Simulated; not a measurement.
SnSe2 on GaSe (SnSe2 octahedral (1T); the planes next to the gap being Se below and Se above; facing atoms over hollows or bridges; layers strained to one cell), space group P3m1.

```
CELL_PARAMETERS angstrom
      3.77091     0.00000     0.00000
     -1.88546     3.26571     0.00000
      0.00000     0.00000    29.08000
ATOMIC_POSITIONS crystal
  Se 0.66667 0.33333 0.29039
  Ga 0.33333 0.66667 0.33136
  Ga 0.33333 0.66667 0.41617
  Se 0.66667 0.33333 0.45715
  Se 0.00000 0.00000 0.60425
  Sn 0.66667 0.33333 0.66017
  Se 0.33333 0.66667 0.71609
```

Computed with PBE (plane waves to 420 eV, PAW). The atoms were relaxed in the fixed cell without a dispersion term, which leaves the layers much farther apart than in a real van der Waals stack. Spin–orbit coupling is left out. Its k-point mesh 9×9×1, Fermi–Dirac width 0.01 eV. A dipole correction is on.

Task: List the levels next to the gap at Γ of this cell's own (folded) zone, from the top of the valence band (the table ends after a fixed count of bands, which can cut a degenerate set).

Result: 
```tsv
band	E − E_v (eV)
v4	-0.412
v3	-0.150
v2	-0.055
v1	-0.055
c1	1.628
c2	2.078
c3	3.001
c4	3.220
```
